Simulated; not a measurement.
Adsorption energy and surface dipole of H on the unreconstructed (101) (indexed on the two-atom tetragonal cell) surface of TiAl (top plane Al + Ti), one in a 2x1 cell, started at the site 'top Ti' but relaxed 1.44 Å sideways into a hollow between one Ti (1.88 Å) and two Al (2.00 Å), to which the results belong, worked from the runs' numbers; total energies count from the potentials' own zero.

Computed with PBE (plane waves to 420 eV, PAW).

Set-up: 17 atoms, 7.1 Å thick at the start under the adsorbate (thin: gaps and levels are the slab's own); mesh 5x6x1; 0.1 eV smearing; dipole correction on; 8 atoms held, the rest relaxed; held to the start's symmetry, so lower structures may exist; no spin, no spin-orbit, no U, no dispersion correction.

| quantity | value |
|---|---|
| slab with the adsorbate | -24313.949 eV |
| clean slab, same cell and mesh | -24297.872 eV |
| reference, ½ H2(g) | -15.872 eV |
| area of the cell | 27.99 Å² |
| shift of the top vacuum level on adsorption | 0.113 eV |

What is the adsorption energy against this reference?

E(slab + adsorbate) − E(slab) − E(reference) = -0.20 eV, so the adsorbate is more stable on the surface than in the reference, at a coverage of 3.57 a nm².

What dipole does the adsorbate add along the outward normal (Helmholtz relation, ε₀ = 0.005526 e/(V·Å))?

p = −ε₀·A·ΔV = -0.017 e·Å = -0.08 D; its negative end points to the vacuum, which raises the vacuum level.
